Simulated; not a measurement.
The reference is WS$_{2}$ (space group R3m, No. 160; a = 3.172 Å, c = 18.725 Å (hexagonal axes); layered, stacked along the Cartesian z axis).

Computed with r2SCAN+rVV10, without spin-orbit coupling, earlier PAW set.

Base values:

The volume per atom is 18.13 Å³.

Perturbation: the layers are restacked (one layer a cell, next layer not shifted, start P-6m2; a/√3 is a third of the long diagonal of a hexagonal layer's cell, and shifts in brackets are in units of the in-plane vectors) and relaxed. The symmetry P-6m2 is kept, so the layers can move apart but can't slide to a lower stacking.

Starting cell:

```
CELL_PARAMETERS angstrom
     -1.58600    -2.74704     0.00000
     -1.58600     2.74704     0.00000
      0.00000     0.00000    -6.24169
ATOMIC_POSITIONS crystal
  S  0.66667 0.33333 0.00000
  W  0.00000 0.00000 0.74970
  S  0.66667 0.33333 0.49953
```

**Question.** Predict the new gap between layers, volume per atom and energy relative to the base.

**Answer.** The gap between layers is 3.71 Å; the volume per atom grows by 1.67 Å³, from 18.13 Å³ to 19.80 Å³; the energy increases by 23 meV/atom.

Spin-orbit coupling, missing from the scalar runs, can matter with W. No phonon test of stability was made.
